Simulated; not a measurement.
The reference is Na in the bcc (W type) structure (space group Im-3m, No. 229; a = 4.199 Å; relaxed with 0.1 eV smearing). Axes: x, y, z lie along the cube axes.

The values are results of PBE (PAW; 420 eV plane waves; scalar-relativistic without spin-orbit coupling), not measurements.

Strains are applied to the cell and any free atomic positions relax.

One change was made to it. Results:

```json
[
 {"quantity": "energy relative to the base (free energy F)", "base": "0 meV/atom", "after": "+0.6 meV/atom"},
 {"quantity": "shortest interatomic distance", "base": "3.637 Å", "after": "3.602 Å"}
]
```

Which change produced these results?
A. tensor shear ε_xy = +1.43 %
B. tensor shear ε_xy = +0.57 %
C. tensor shear ε_xy = +0.29 %
D. tensor shear ε_xy = +0.86 %

A, tensor shear ε_xy = +1.43 %. For comparison, the shortest interatomic distance in the other runs: tensor shear ε_xy = +0.57 % gives 3.623 Å; tensor shear ε_xy = +0.29 % gives 3.630 Å; tensor shear ε_xy = +0.86 % gives 3.616 Å.

Whether these cells are dynamically stable was not tested.
